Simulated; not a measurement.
Electronic density of states of amorphous Si$_{30}$N$_{44}$Zr$_{3}$, density 3.30 g/cm³, on a 2×2×2 Γ-centred mesh with a narrow Gaussian broadening; energies count from the Fermi level, whose place inside the gap is arbitrary. Cell and mesh are small, so fine structure isn't converged. All values below come from PBE, scalar-relativistic without spin-orbit coupling (plane waves to 420 eV, PAW). Sampling: a 2×2×2 Γ-centred mesh; Fermi-Dirac width 0.02 eV; no spin polarisation. At PBE the levels at the filled edge of the gap are localised (band-tail or defect states); the lowest empty level also stands apart from the rest, as a narrow peak near 0.5 eV.

A CHGNet melt-quench gave the starting glass, which DFT then relaxed. N atoms were pushed apart under 1.9 Å during the dynamics, to hinder bonds among them. The hot cell started wider than the set density and was brought back towards it in steps. It is the lowest in DFT energy of 2 quenches. It is a model cell: composition and starting density were chosen by hand, and all elements were melted together. No dispersion term was used. Its density started from a set value of 3.30 and ended at 3.30 g/cm³. The simulated quench (nominally 380 K/ps over its main leg) is rapid and tends to freeze in more defects than a deposited or slowly cooled glass has. One small periodic cell is one sample of the glass; other quenches scatter about these values. The volume was held where the preparation left it, at a PBE pressure of 2.5 GPa. Stress components on the final sampling reach 4.4 GPa.

(E - EF (eV), states/(eV atom)): (-12.00, 0.00); (-11.90, 0.00); (-11.80, 0.00); (-11.70, 0.00); (-11.60, 0.00); (-11.50, 0.00); (-11.40, 0.00); (-11.30, 0.00); (-11.20, 0.00); (-11.10, 0.00); (-11.00, 0.04); (-10.90, 0.08); (-10.80, 0.08); (-10.70, 0.12); (-10.60, 0.23); (-10.50, 0.24); (-10.40, 0.15); (-10.30, 0.19); (-10.20, 0.24); (-10.10, 0.19); (-10.00, 0.23); (-9.90, 0.25); (-9.80, 0.21); (-9.70, 0.17); (-9.60, 0.18); (-9.50, 0.23); (-9.40, 0.23); (-9.30, 0.22); (-9.20, 0.22); (-9.10, 0.25); (-9.00, 0.26); (-8.90, 0.23); (-8.80, 0.22); (-8.70, 0.21); (-8.60, 0.21); (-8.50, 0.21); (-8.40, 0.20); (-8.30, 0.21); (-8.20, 0.19); (-8.10, 0.21); (-8.00, 0.24); (-7.90, 0.27); (-7.80, 0.28); (-7.70, 0.25); (-7.60, 0.25); (-7.50, 0.28); (-7.40, 0.35); (-7.30, 0.37); (-7.20, 0.37); (-7.10, 0.34); (-7.00, 0.35); (-6.90, 0.39); (-6.80, 0.41); (-6.70, 0.41); (-6.60, 0.40); (-6.50, 0.41); (-6.40, 0.39); (-6.30, 0.40); (-6.20, 0.42); (-6.10, 0.43); (-6.00, 0.41); (-5.90, 0.45); (-5.80, 0.48); (-5.70, 0.45); (-5.60, 0.42); (-5.50, 0.47); (-5.40, 0.50); (-5.30, 0.49); (-5.20, 0.45); (-5.10, 0.46); (-5.00, 0.52); (-4.90, 0.55); (-4.80, 0.50); (-4.70, 0.48); (-4.60, 0.51); (-4.50, 0.49); (-4.40, 0.44); (-4.30, 0.42); (-4.20, 0.46); (-4.10, 0.44); (-4.00, 0.43); (-3.90, 0.46); (-3.80, 0.48); (-3.70, 0.45); (-3.60, 0.43); (-3.50, 0.44); (-3.40, 0.46); (-3.30, 0.49); (-3.20, 0.52); (-3.10, 0.56); (-3.00, 0.55); (-2.90, 0.50); (-2.80, 0.44); (-2.70, 0.42); (-2.60, 0.42); (-2.50, 0.40); (-2.40, 0.41); (-2.30, 0.42); (-2.20, 0.40); (-2.10, 0.36); (-2.00, 0.33); (-1.90, 0.36); (-1.80, 0.31); (-1.70, 0.26); (-1.60, 0.21); (-1.50, 0.19); (-1.40, 0.25); (-1.30, 0.26); (-1.20, 0.17); (-1.10, 0.11); (-1.00, 0.11); (-0.90, 0.07); (-0.80, 0.01); (-0.70, 0.00); (-0.60, 0.05); (-0.50, 0.13); (-0.40, 0.07); (-0.30, 0.01); (-0.20, 0.00); (-0.10, 0.00); (0.00, 0.00); (0.10, 0.00); (0.20, 0.00); (0.30, 0.01); (0.40, 0.07); (0.50, 0.13); (0.60, 0.05); (0.70, 0.00); (0.80, 0.00); (0.90, 0.02); (1.00, 0.10); (1.10, 0.11); (1.20, 0.03); (1.30, 0.06); (1.40, 0.19); (1.50, 0.19); (1.60, 0.07); (1.70, 0.04); (1.80, 0.12); (1.90, 0.16); (2.00, 0.17); (2.10, 0.22); (2.20, 0.22); (2.30, 0.13); (2.40, 0.10); (2.50, 0.16); (2.60, 0.20); (2.70, 0.22); (2.80, 0.28); (2.90, 0.31); (3.00, 0.28); (3.10, 0.29); (3.20, 0.30); (3.30, 0.29); (3.40, 0.32); (3.50, 0.29); (3.60, 0.30); (3.70, 0.36); (3.80, 0.34); (3.90, 0.34); (4.00, 0.37); (4.10, 0.33)

The level gap on this mesh is 0.95 eV; the broadening fills part of it in the curve.
